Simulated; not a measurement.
Structures of equal composition on the (111) surface of silicon: C on one of 4 surface atoms, Cl on every dangling bond; C on one of 4 atoms under the surface, Cl on every dangling bond. The slabs share one bottom face, and each structure is named by its start. These are constructed structures in small cells; real faces may alloy, dewet or reconstruct in larger ones, and not all known structures of the face are among them. Slabs of about 14 Å, Fermi-Dirac smearing of 0.025 eV. Bottom of the slabs: built like the top, H on every dangling bond, free. Relaxed from the named starts with such symmetry as they have, on meshes of like density; energies extrapolated to zero smearing; spin only where a row says so; no spin-orbit coupling, no U. Brackets mark spin-polarised runs, whose order is one that fits the cell. Where a second, spin-polarised start was run, the lower counts.

Computed with PBE (plane waves to 420 eV, PAW).

Task: Order them by energy per 1x1 cell (lowest first) at the level PBE.

Result: C on one of 4 atoms under the surface, Cl on every dangling bond (0.000 eV), C on one of 4 surface atoms, Cl on every dangling bond (0.309 eV)
